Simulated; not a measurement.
Run on Mg₂Sn (Fm-3m, 3 atoms in the cell): zone-centre phonon calculation.

Level of theory: PBE (plane waves, PAW).

```yaml
crystal:
  lattice:
    - [0.00000, 3.36986, 3.36986]
    - [3.36986, 0.00000, 3.36986]
    - [3.36986, 3.36986, 0.00000]
  atoms:
    - { symbol: Mg, position: [0.25000, 0.25000, 0.25000] }
    - { symbol: Mg, position: [0.75000, 0.75000, 0.75000] }
    - { symbol: Sn, position: [0.00000, 0.00000, 0.00000] }
```

Reference input (self-consistent single point, DFT, PBE, plane waves, default PAW files): basis.ecutwfc = 420 eV; kpoints.mp_grid.grid = 6 6 6; hamiltonian.xc = pbe; hamiltonian.pseudopotentials = {kind: paw} (the program's default PAW files); scf.occupations.method = fermi_dirac; scf.occupations.width = 0.01 eV. This run's input differs from it in these lines:

Input:
```diff
@@ -11,3 +11,3 @@
 basis:
-  ecutwfc: 420.0 eV
+  ecutwfc: 630.0 eV
 kpoints:
@@ -23,6 +23,4 @@
     width: 0.01 eV
-output:
-  forces: true
-  eigenvalues: true
-  stress: true
+phonons:
+  method: dfpt
```

The program printed (abridged):

```
SCF iter   1: F=—  HF=-9872.359900 eV  |F-HF|=—  |Δ(HF+E_count)|=         —  Δρ=3.06e-3  dr2=1.74e-2  ethr=1.77e-3  ⟨swp⟩=6.3  Hψ=3271  notcnv=0
all-band conjugate gradients solve this SCF's bands
preconditioner: auto → none
SCF iter   2: F=—  HF=-9872.354990 eV  |F-HF|=—  |Δ(HF+E_count)|=   4.91e-3  Δρ=1.10e-3  dr2=1.01e-3  ethr=5.11e-5  ⟨swp⟩=3.0  Hψ=1214  notcnv=0
   [... lines left out ...]
SCF iter   7: F=—  HF=-9872.355070 eV  |F-HF|=—  |Δ(HF+E_count)|=   7.81e-9  Δρ=2.47e-7  dr2=3.89e-11  ethr=7.72e-12  ⟨swp⟩=2.4  Hψ=895  notcnv=0
SCF iter   8: F=-9872.355070 eV  HF=-9872.355070 eV  |F-HF|=3.64e-12  |Δ(HF+E_count)|=    0.00e0  Δρ=4.10e-8  dr2=1.11e-12  ethr=1.00e-12  ⟨swp⟩=6.2  Hψ=2946  notcnv=0
the last iteration of the SCF fills more bands at one k-point than at another …
SCF 1 converged in 8 iterations: F = -9872.355070 eV  dr2 = 1.11e-12
DFPT response loops at Γ: preconditioner auto → Kerker (q_TF=auto, 2.383 Å⁻¹) (partly filled bands, converged f_vac=0.033) …
Free energy (F): -9872.355070 eV
Internal energy: -9872.355066 eV  (E = F + TS)
E sigma→0 (E₀):  -9872.355068 eV
Entropy (-TS):   -0.000004 eV (-0.001 meV/atom)
Fermi energy:    7.065055 eV
--- Phonons (Γ-DFPT): 2 representative perturbations + reference, on 30 of 216 k-points (Σ response iterations 6) ---
  k mesh reduced under 8 symmetry operations, with k and −k counted as one. Each operation leaves every solved displacement unchanged or reverses it
  ASR residual: 6.575e-5 → 0.000e0 eV/Å²; symmetrization residual: 3.401e-6 eV/Å²
  ASR residual per site (eV/Å²): 4.00e-5 4.00e-5 6.58e-5
  Γ frequencies (cm⁻¹): 0.00 0.00 0.00 194.90 194.90 194.90 221.84 221.84 221.84
  non-analytic LO–TO correction: not included (Born effective charges unavailable; polar crystals: no LO–TO splitting at Γ)
```

The run converged in 8 iterations. 

Summary of the result:
- Free energy E − TS (on the zero of these files) = -9872.3551 eV
- Fermi level (on the code's own zero) = 7.07 eV
- Zone-centre frequencies (cm⁻¹; negative means imaginary; without LO–TO splitting) = 0, 0, 0, 195, 195, 195, 222, 222, 222

Mg₂Sn is a narrow-gap semiconductor, but PBE makes its valence and conduction bands overlap here, so the run treats it as a semimetal with partly filled bands. The infrared-active mode at 195 cm⁻¹ therefore stays threefold; in the real crystal its longitudinal branch lies higher.

The starting cell has typed, rounded lattice constants, without a prior relaxation at this level. Its lattice was rescaled by up to half a per cent.
